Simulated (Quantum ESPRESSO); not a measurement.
Quantum ESPRESSO is run on AsH3 (P4_232, 16 atoms in the cell), and the run fails. The aim is a self-consistent single point with DFT, PBEsol, plane waves, GBRV 1.5 ultrasoft (PBESOL) pseudopotentials.

Cell that was meant: a = 6.4000 Å, b = 6.4000 Å, c = 6.4000 Å, α = 90.00°, β = 90.00°, γ = 90.00°.

Part of the input:

```fortran
H     2.0224000000    3.2000000000    0.0000000000
H     3.2000000000    0.0000000000    1.1776000000
H     4.3776000000    3.2000000000    0.0000000000
H1     3.2000000000    0.0000000000    5.2224000000
K_POINTS automatic
4 4 4  0 0 0
```

Output (repeated stretches shortened):

```
     This program is part of the open-source Quantum ESPRESSO suite
     for quantum simulation of materials; please cite

 %%%%%%%%%%%%%%%%%%%%%%%%%%%%%%%%%%%%%%%%%%%%%%%%%%%%%%%%%%%%%%%%%%%%%%%%%%%%%%
     Error in routine read_cards (16):
     species H1 in ATOMIC_POSITIONS is nonexistent
 %%%%%%%%%%%%%%%%%%%%%%%%%%%%%%%%%%%%%%%%%%%%%%%%%%%%%%%%%%%%%%%%%%%%%%%%%%%%%%

     stopping ...
```

Question: Read the log: what does the program object to, and what is the fix?

Answer: The fault is an atom label that is not in the list of species. Labels in the positions must match the species card. To fix it, correct the label. The program stopped before any SCF iteration.

An input that runs soundly differs in these lines (not the only fix; some lines may just follow from the change or write a value another way):
```diff
-H1     3.2000000000    0.0000000000    5.2224000000
+H     3.2000000000    0.0000000000    5.2224000000
```

With that input, the run converged in 9 iterations: free energy E − TS -2349.3689 eV; Fermi level (on the code's own zero) 0.17 eV; pressure -3.36 GPa; largest force (vector length) 0.297 eV/Å (DFT, PBEsol, plane waves, GBRV 1.5 ultrasoft (PBESOL) pseudopotentials).

On the sound input: the starting cell comes from a database of published, mostly measured structures (it also holds non-ambient and calculated ones), without a prior relaxation at this level. Its hydrogen sites form close H–H pairs far from arsenic instead of AsH3 molecules with As–H bonds, so the energy, forces, pressure and missing gap don't describe real solid arsine. With a pressure of about -3 GPa the cell is away from its equilibrium volume at this level. The run gives no clean gap (levels at the Fermi energy touch, overlap or are partly filled at this smearing), which alone does not show that the compound is a metal.
